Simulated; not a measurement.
**By hand: formation energy of Si_Al in Al (fcc, Fm-3m)**

Subject: the formation energy of Si_Al in Al (fcc, Fm-3m). Reaction: Si (diamond) + 63 Al (fcc) → cell A.

A: a supercell of 64 sites of Al (fcc, Fm-3m) with Si on an Al site (12 Al at 2.84 Å); spin state with PBE: run without spin.

Method: PAW, neutral cells at 0 K with nuclei at rest, on structures from PBE. The program runs with its default PAW set. Other levels take these structures. The lattices are those relaxed with PBE, so at other levels the solids can be strained, which adds to the spread. Larger cells are relaxed from a start prepared with the learned potential CHGNet, on a coarser mesh till forces fall under 0.03 eV/Å, which some starts already meet. A dispersion term (D3(BJ), or D4 for r2SCAN) was computed beside these levels and is taken off wherever the name lacks it. Mesh and cell size may move defect energies by 0.1 eV or more. Cell A has symmetry Fm-3m within 0.02 Å and got no random move, so less symmetric positions, which may lie lower, weren't tried.

Total energies of the cells in eV, at zero smearing width. They compare only within one column; the weights balance every element.

```
cell          atoms  weight           PBE        PBEsol
------------  -----  ------  ------------  ------------
A: Al:Si_Al      64      +1  -34498.31750  -33667.87876
Si (diamond)      2    −1/2   -1271.61962   -1242.97967
Al (fcc)         64  −63/64  -34400.48348  -33571.31442
```

PBE: (-34498.31750) − 1/2 × (-1271.61962) − 63/64 × (-34400.48348) = 0.468 eV.

PBEsol: (-33667.87876) − 1/2 × (-1242.97967) − 63/64 × (-33571.31442) = 0.374 eV.

What follows from the PBE value: With the reservoirs of the reaction as written, and without entropy terms or charged states, the share of sites that hold the defect in equilibrium is exp(−0.47 eV/k_BT) = 4.3×10^-3 at 1000 K. Aluminium is already molten at this temperature, so this is a formal figure for a solid that is held fcc.
